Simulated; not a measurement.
**2 layers of HfO2-1T, started at parallel, no shift (facing atoms over hollows or bridges)**

The 1T layer is a hypothetical form of HfO2, whose ordinary bulk crystal is monoclinic and not layered.

Levels used, each named beside its values: PBE+D3(BJ) (plane waves to 420 eV, PAW); r2SCAN (plane waves to 500 eV, PAW); PBE+D3(BJ) with spin-orbit coupling (plane waves to 420 eV, PAW); HSE06 (plane waves to 420 eV, PAW). Geometries and values that name no level are of the first. Values not marked SOC have no spin–orbit coupling; PBE gaps are too small against experiment. Its k-point mesh 12×12×1, Fermi–Dirac width 0.01 eV. HSE06 ran on meshes of its own (9×9×1); its edges and gaps are taken over the mesh and over extra points off it, mostly where PBE has its edges. A dipole correction is on.

| Item | Result |
|---|---|
| gap between facing atomic planes | 2.75 Å |
| step of the vacuum level across the stack (top less bottom) | 0.00 eV |
| interaction energy of the frozen layers | -19.1 meV/Å² |
| interaction energy without the D3 term at this geometry | +3.4 meV/Å² |
| interaction energy at r2SCAN, without a dispersion term, at this geometry | -3.7 meV/Å² |
| r2SCAN gap over the mesh and listed points off it | 5.21 eV |
| PBE gap over the mesh and listed points off it | 4.70 eV, indirect (lowest direct gap 4.90 eV) |
| valence and conduction edges under the vacuum level of the lower face | 7.84 and 3.14 eV |
| HSE06 gap at the same geometry | 6.34 eV |
| PBE+SOC gap at the same geometry | 4.69 eV |

```
CELL_PARAMETERS angstrom
      3.24211     0.00000     0.00000
     -1.62105     2.80775     0.00000
      0.00000     0.00000    25.91000
ATOMIC_POSITIONS crystal
  O  0.66667 0.33333 0.37177
  Hf 0.00000 0.00000 0.40934
  O  0.33333 0.66667 0.44684
  O  0.66667 0.33333 0.55316
  Hf 0.00000 0.00000 0.59066
  O  0.33333 0.66667 0.62823
```
